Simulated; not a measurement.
A geometry from early in the relaxation of the (201) (indexed on the two-atom tetragonal cell) surface of TiAl in its 1x1 cell (cut with top plane Al, bottom plane Ti), outermost plane spacing 0.67 Å in the ideal cut.

Host crystal: TiAl, a metal or without a clear band gap (PBE).

```yaml
crystal:
  lattice:
    - [2.82550, 0.00000, 0.00000]
    - [0.00000, 8.61110, 0.00000]
    - [0.00000, 0.00000, 26.50000]
  atoms:
    - { symbol: Ti, position: [0.50000, 0.72308, 0.31115] }
    - { symbol: Al, position: [0.00000, 0.44617, 0.33633] }
    - { symbol: Ti, position: [0.50000, 0.16925, 0.36151] }
    - { symbol: Al, position: [0.00000, 0.89234, 0.38669] }
    - { symbol: Ti, position: [0.50000, 0.61542, 0.41187] }
    - { symbol: Al, position: [0.00000, 0.33850, 0.43705] }
    - { symbol: Ti, position: [0.50000, 0.06159, 0.46223] }
    - { symbol: Al, position: [0.00000, 0.78467, 0.48741] }
    - { symbol: Ti, position: [0.50000, 0.50775, 0.51259] }
    - { symbol: Al, position: [0.00000, 0.23084, 0.53777] }
    - { symbol: Ti, position: [0.50000, 0.95392, 0.56295] }
    - { symbol: Al, position: [0.00000, 0.67701, 0.58813] }
    - { symbol: Ti, position: [0.50000, 0.40009, 0.61331] }
    - { symbol: Al, position: [0.00000, 0.12317, 0.63849] }
    - { symbol: Ti, position: [0.50000, 0.84626, 0.66367] }
    - { symbol: Al, position: [0.00000, 0.56934, 0.68885] }
```

Slab: 16 atoms, Al8Ti8, 10.0 Å thick at the start (thin: gaps and levels are the slab's own); k 13x5x1, smearing 0.1 eV, dipole-corrected; one frame; symmetry of the start imposed; no spin, no spin-orbit, no U.

### Question
Which of the free atoms feel forces over three tenths of the largest in PBE, and what are they?

### Answer


```tsv
atom	Fx (eV/Å)	Fy	Fz
Ti1	0.00	-0.11	0.86
Ti15	0.00	-0.30	-0.37
Al16	0.00	0.16	-0.32
Al4	0.00	-0.05	-0.34
Al2	0.00	-0.05	-0.29
Al14	0.00	0.15	0.25
```
